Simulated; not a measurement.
Data:

End structure of H on the 1x1 (111) surface of fcc Cu, one in a 2x1 cell, started at the site 'hollow Cu-Cu-Cu over Cu at depth 2.1 Å':

```xyz
9
Lattice="5.1336 0.0000 0.0000 -1.2834 2.2229 0.0000 0.0000 0.0000 25.5000" Properties=species:S:1:pos:R:3 pbc="T T T"
Cu     0.0000     1.4819     9.6433
Cu     2.5668     1.4819     9.6433
Cu     1.2834     0.7410    11.7147
Cu     3.8502     0.7410    11.7147
Cu    -0.0016    -0.0009    13.7673
Cu     2.5560    -0.0062    13.8223
Cu    -0.0081     1.4773    15.9519
Cu     2.5670     1.4821    15.8699
H     -0.0139    -0.0080    16.8145
```

Slab: 9 atoms, 6.2 Å thick at the start under the adsorbate (thin: gaps and levels are the slab's own); k 6x12x1, smearing 0.1 eV, dipole-corrected; 4 atoms held, the rest relaxed; held to the start's symmetry, so lower structures may exist; no spin, no spin-orbit, no U, no dispersion correction. At the end it is bonded to 3 Cu. In PBE it is, or lies within 0.03 eV of, the lowest of the starts that converged.

A negative adsorption energy means that the adsorbate is more stable on the surface than in its reference.

Problem. What change of the work function does PBE give?

Solution. 0.055 eV. Most of it is a shift of the thin slab's Fermi level, which the bare bottom face shows too, and not the surface dipole of the adsorbed H.

Problem. What is the computed work function of the top face (PBE)?

Solution. 4.83 eV

Problem. What adsorption energy against ½ H2(g) does PBE give?

Solution. -13 kJ/mol

Problem. Give the change of the step from the bottom to the top vacuum level, against the clean slab at the level PBE.

Solution. 0.012 eV
